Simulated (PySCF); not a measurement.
PySCF 2.14.0, PBE/def2-svp, df: Mo(O)2(NMe2)(Me) (C[N](C)[Mo]([CH3])(=[O])=[O]), 16 atoms. The geometry is a generated start, not checked to be a minimum at this level.

```
Property                                             Value
-------------------------  -------------------------------
task                                                energy
method                                                 pbe
basis                                             def2-svp
two-electron scheme                        density fitting
mol.max_memory                                     3000 MB
mf.max_cycle                                           100
mf.conv_tol                                1e-09 (default)
mf.grids.level                                 3 (default)
effective core potentials  those of the basis set, past Kr
basis functions                                        160
grid points                                         195136
```

```xyz
16

Mo     1.2691    -0.6367     0.3231
O      2.2707    -0.8970    -0.9448
O      1.6589    -0.6590     1.9136
N      0.0288     0.7231    -0.0511
C     -0.2472     1.2572    -1.3739
C     -0.6840     1.4932     0.9551
H     -1.3241     1.2113    -1.5872
H      0.0696     2.3083    -1.4428
H      0.2869     0.6672    -2.1285
H     -0.4080     2.5557     0.8971
H     -1.7683     1.4136     0.8017
H     -0.4358     1.1112     1.9496
C      0.0002    -2.3877     0.1894
H      0.2445    -3.0058    -0.6843
H     -1.0665    -2.1210     0.1131
H      0.1052    -3.0337     1.0699
```

Charge 0 and multiplicity 1 are set for this test and not shown to be the ground state.

With the defaults (mf.DIIS = CDIIS, mf.diis_space = 8, mf.diis = true, mf.damp = 0, mf.diis_start_cycle = 1, mf.level_shift = 0, mf.init_guess = minao) it converges in 16 Fock builds. One run each on 2 threads, 1 BLAS thread, with these changes:
- mf.level_shift = 0.1 Hartree
- mf.diis_space = 20
- mf.damp = 0.3, mf.diis_start_cycle = 4
- mf.diis = false, mf.damp = 0.7, mf.diis_start_cycle = 999
- mf.DIIS = EDIIS
- mf.init_guess = 1e
- mf.diis = false
- mf.diis_space = 5
- mf.diis_space = 3

Problem. Which runs fail or end elsewhere than the default run?

Solution. No convergence: mf.DIIS = EDIIS; mf.diis_space = 3; mf.diis = false (the run ends without SCF convergence in 100 cycles). The rest reach the solution of the defaults.

```json
[
 {"setting": "the defaults", "Fock builds": "16", "end": "same solution"},
 {"setting": "mf.level_shift = 0.1 Hartree", "Fock builds": "16", "end": "same solution"},
 {"setting": "mf.diis_space = 20", "Fock builds": "17", "end": "same solution"},
 {"setting": "mf.diis_space = 5", "Fock builds": "20", "end": "same solution"},
 {"setting": "mf.diis = false, mf.damp = 0.7, mf.diis_start_cycle = 999", "Fock builds": "25", "end": "same solution"},
 {"setting": "mf.damp = 0.3, mf.diis_start_cycle = 4", "Fock builds": "26", "end": "same solution"},
 {"setting": "mf.init_guess = 1e", "Fock builds": "26", "end": "same solution"},
 {"setting": "mf.DIIS = EDIIS", "Fock builds": "101", "end": "no convergence"},
 {"setting": "mf.diis_space = 3", "Fock builds": "101", "end": "no convergence"},
 {"setting": "mf.diis = false", "Fock builds": "101", "end": "no convergence"}
]
```
